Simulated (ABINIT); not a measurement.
## Input and output of a self-consistent single point for KPb₃ (Pm-3m, 4 atoms in the cell) (ABINIT)

Method: LDA (PW92), norm-conserving pseudopotentials (PseudoDojo nc-sr-04 LDA standard) (plane waves; ABINIT).

The input file:

```
# KPb3, PseudoDojo nc-sr-04 LDA standard
pp_dirpath "./"
pseudos "K.upf, Pb.upf"
acell 9.6401921604 9.6401921604 9.6401921604
rprim
         1.0000000000    0.0000000000    0.0000000000
         0.0000000000    1.0000000000    0.0000000000
         0.0000000000    0.0000000000    1.0000000000
natom 4
ntypat 2
znucl 19 82
typat 1 2 2 2
xcart
         0.0000000000    0.0000000000    0.0000000000
         0.0000000000    4.8200960802    4.8200960802
         4.8200960802    0.0000000000    4.8200960802
         4.8200960802    4.8200960802    0.0000000000
ecut 980 eV
ixc 7
occopt 3
tsmear 0.1 eV
nband 34
kptopt 1
ngkpt 9 9 9
nshiftk 1
shiftk 0 0 0
nstep 60
toldfe 1.0e-09
prtwf 0
prtden 0
prtvol 1
enunit 2
```

Log, with long lists cut:

```
 Symmetries : space group Pm -3 m (#221); Bravais cP (primitive cubic)

 -outvars: echo values of preprocessed input variables --------
            acell      9.6401921604E+00  9.6401921604E+00  9.6401921604E+00 Bohr
             ecut      3.60143389E+01 Hartree
           enunit           2
              ixc           7
         kptrlatt        9    0    0      0    9    0      0    0    9
          kptrlen      8.67617294E+01
            natom           4
            nband          34
            ngfft          54      54      54
             nkpt          35
            nstep          60
             nsym          48
           ntypat           2
           occopt           3
          spgroup         221
           toldfe      1.00000000E-09 Hartree
           tsmear      3.67493254E-03 Hartree
            typat      1  2  2  2
             xred      0.0000000000E+00  0.0000000000E+00  0.0000000000E+00
                       0.0000000000E+00  5.0000000000E-01  5.0000000000E-01
                       5.0000000000E-01  0.0000000000E+00  5.0000000000E-01
                       5.0000000000E-01  5.0000000000E-01  0.0000000000E+00
            znucl       19.00000   82.00000

== DATASET  1 ==================================================================

 Exchange-correlation functional for the present dataset will be:
  LDA: Perdew-Wang 92 LSD fit to Ceperley-Alder data - ixc=7
 Citation for XC functional:
  J.P.Perdew and Y.Wang, PRB 45, 13244 (1992)

 Real(R)+Recip(G) space primitive vectors, cartesian coordinates (Bohr,Bohr^-1):
 R(1)=  9.6401922  0.0000000  0.0000000  G(1)=  0.1037324  0.0000000  0.0000000
 R(2)=  0.0000000  9.6401922  0.0000000  G(2)=  0.0000000  0.1037324  0.0000000
 R(3)=  0.0000000  0.0000000  9.6401922  G(3)=  0.0000000  0.0000000  0.1037324
 Unit cell volume ucvol=  8.9589492E+02 bohr^3
 Angles (23,13,12)=  9.00000000E+01  9.00000000E+01  9.00000000E+01 degrees

 getcut: wavevector=  0.0000  0.0000  0.0000  ngfft=  54  54  54
         ecut(hartree)=     36.014   => boxcut(ratio)=   2.07351

12 -1012 2 -1 2170                            pspcod,pspxc,lmax,lloc,mmax
     nproj     2     2     2

12 -1012 2 -1 1638                            pspcod,pspxc,lmax,lloc,mmax
     nproj     2     2     2

   7.17271943E+03                                ecore*ucvol(ha*bohr**3)

_setup2: Arith. and geom. avg. npw (full set) are    9249.337    9249.323

--- !BeginCycle
solver: {iscf: 7, nstep: 60, nline: 4, wfoptalg: 0, }
tolerances: {toldfe: 1.00E-09, }
...

     iter   Etot(hartree)      deltaE(h)  residm     vres2
 ETOT  1  -240.38603908424    -2.404E+02 3.477E-01 2.190E+00
 ETOT  2  -240.71426005394    -3.282E-01 8.448E-03 6.171E+00
 ETOT  3  -240.71433887788    -7.882E-05 3.171E-03 5.880E+00
 ETOT  4  -240.71549268891    -1.154E-03 1.356E-03 6.214E-01
 ETOT  5  -240.71556625923    -7.357E-05 2.154E-03 1.487E-01
 ETOT  6  -240.71557951394    -1.325E-05 6.077E-04 8.877E-03
 ETOT  7  -240.71558004943    -5.355E-07 1.676E-03 6.156E-05
 ETOT  8  -240.71558006322    -1.379E-08 2.693E-04 6.661E-06
 ETOT  9  -240.71558006359    -3.672E-10 4.675E-04 6.089E-07
 ETOT 10  -240.71558006372    -1.305E-10 2.273E-04 9.656E-10

 At SCF step   10, etot is converged :
  for the second time, diff in etot=  1.305E-10 < toldfe=  1.000E-09

 Cartesian components of stress tensor (hartree/bohr^3)
  sigma(1 1)=  1.17742297E-04  sigma(3 2)=  0.00000000E+00
  sigma(2 2)=  1.17742297E-04  sigma(3 1)=  0.00000000E+00
  sigma(3 3)=  1.17742297E-04  sigma(2 1)=  0.00000000E+00

 ----iterations are completed or convergence reached----

 reduced coordinates (array xred) for    4 atoms
       0.000000000000      0.000000000000      0.000000000000
       0.000000000000      0.500000000000      0.500000000000
       0.500000000000      0.000000000000      0.500000000000
       0.500000000000      0.500000000000      0.000000000000
 cartesian forces (eV/Angstrom) at end:
    1     -0.00000000000000    -0.00000000000000    -0.00000000000000
    2     -0.00000000000000    -0.00000000000000    -0.00000000000000
    3     -0.00000000000000    -0.00000000000000    -0.00000000000000
    4     -0.00000000000000    -0.00000000000000    -0.00000000000000
 frms,max,avg= 0.0000000E+00 0.0000000E+00   0.000E+00  0.000E+00  0.000E+00 e/A
 length scales=  9.640192160400  9.640192160400  9.640192160400 bohr
              =  5.101369977712  5.101369977712  5.101369977712 angstroms
 Fermi (or HOMO) energy (hartree) =   0.14950   Average Vxc (hartree)=  -0.36275
 Eigenvalues (hartree) for nkpt=  35  k points:
 kpt#   1, nband= 34, wtk=  0.00137, kpt=  0.0000  0.0000  0.0000 (reduced coord)
  -0.95688   -0.46690   -0.46690   -0.46690   -0.46575   -0.46373   -0.46373   -0.46127
  -0.46127   -0.46127   -0.45867   -0.45867   -0.45710   -0.45539   -0.45539   -0.45539
  -0.36002   -0.36002   -0.36002   -0.22825   -0.09901   -0.09901    0.08312    0.08312
   0.08312    0.23060    0.23060    0.23060    0.25973    0.30680    0.30680    0.31576
   0.31576    0.31576
      occupation numbers for kpt#   1
   2.00000    2.00000    2.00000    2.00000    2.00000    2.00000    2.00000    2.00000
   2.00000    2.00000    2.00000    2.00000    2.00000    2.00000    2.00000    2.00000
   2.00000    2.00000    2.00000    2.00000    2.00000    2.00000    2.00000    2.00000
   2.00000    0.00000    0.00000    0.00000   -0.00000    0.00000    0.00000    0.00000
   0.00000    0.00000
 prteigrs : prtvol=0 or 1, do not print more k-points.

 Fermi (or HOMO) energy (eV) =   4.06802   Average Vxc (eV)=  -9.87081
 Eigenvalues (   eV  ) for nkpt=  35  k points:
 kpt#   1, nband= 34, wtk=  0.00137, kpt=  0.0000  0.0000  0.0000 (reduced coord)
 -26.03795  -12.70508  -12.70508  -12.70508  -12.67381  -12.61872  -12.61872  -12.55166
 -12.55166  -12.55166  -12.48111  -12.48111  -12.43827  -12.39192  -12.39192  -12.39192
  -9.79674   -9.79674   -9.79674   -6.21106   -2.69426   -2.69426    2.26190    2.26190
   2.26190    6.27497    6.27497    6.27497    7.06766    8.34835    8.34836    8.59236
   8.59237    8.59240
 prteigrs : prtvol=0 or 1, do not print more k-points.

--- !EnergyTerms
comment             : Components of total free energy in Hartree
kinetic             :  1.13414789539152E+02
hartree             :  4.82951111579890E+01
xc                  : -6.53943004478525E+01
Ewald energy        : -1.56821750148125E+02
psp_core            :  8.00620618728125E+00
local_psp           : -1.49852190029972E+02
non_local_psp       : -3.83606496620808E+01
internal            : -2.40712783403608E+02
'-kT*entropy'       : -2.79666011190948E-03
total_energy        : -2.40715580063719E+02
total_energy_eV     : -6.55020405019643E+03
band_energy         : -1.80981918166022E+01
...

-Cartesian components of stress tensor (GPa)         [Pressure= -3.4641E+00 GPa]
- sigma(1 1)=  3.46409740E+00  sigma(3 2)=  0.00000000E+00
- sigma(2 2)=  3.46409740E+00  sigma(3 1)=  0.00000000E+00
- sigma(3 3)=  3.46409740E+00  sigma(2 1)=  0.00000000E+00

 Calculation completed.
```

The run converged in 10 iterations.

The starting cell comes from a database of computed structures (which also holds hypothetical and non-ambient phases and stackings), without a prior relaxation at this level. With a pressure of about -3 GPa the cell is away from its equilibrium volume at this level.

Cost on one core of a shared machine: roughly 8 min.
